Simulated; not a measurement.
The starting structures come from a database of crystals and need not be the phases stable at ambient conditions.

 Where the default PAW files enter, the runs use the earlier of the program's two default sets.

Given:

```
WO3
1.0
    3.80639     0.00000     0.00000
    0.00000     7.40294     0.00000
    0.00000    -3.70147     6.41113
W O
3 9
Cartesian
  0.00000   1.85073   3.20557
  0.00000   3.70147   0.00000
  0.00000  -1.85074   3.20557
  0.00000   2.37890   1.37346
  0.00000   1.32257   5.03768
  0.00000  -1.32257   5.03768
  0.00000   5.02404   1.37346
  0.00000   3.70147   3.66422
  0.00000   0.00000   2.74691
  1.90319   3.70147   0.00000
  1.90319  -1.85074   3.20557
  1.90319   1.85073   3.20557
```

Space group of this cell: P6/mmm. The cell is taken as given; by PBEsol its mean pressure is -1.4 GPa.

The current runs along the normal of the first two printed vectors, which is the (100) plane in the conventional hexagonal setting (sixfold axis as c, here the first printed vector). All runs by the program, plane waves and PAW, without spin-orbit coupling; the base is PBEsol.

```csv
run,mean pressure (GPa),gap (eV),mid-gap κ (1/Å)
base,-1.4,0.62,0.126
all lengths scaled by 0.98,13.8,?,?
all lengths scaled by 1.02,-12.7,?,?
lda in place of pbesol,-5.5,?,?
```

Problem. Fill in the missing entries.

Solution. 
- all lengths scaled by 0.98, gap (eV): 0.70
- all lengths scaled by 0.98, mid-gap κ (1/Å): 0.133
- all lengths scaled by 1.02, gap (eV): 0.53
- all lengths scaled by 1.02, mid-gap κ (1/Å): 0.119
- lda in place of pbesol, gap (eV): 0.57
- lda in place of pbesol, mid-gap κ (1/Å): 0.121
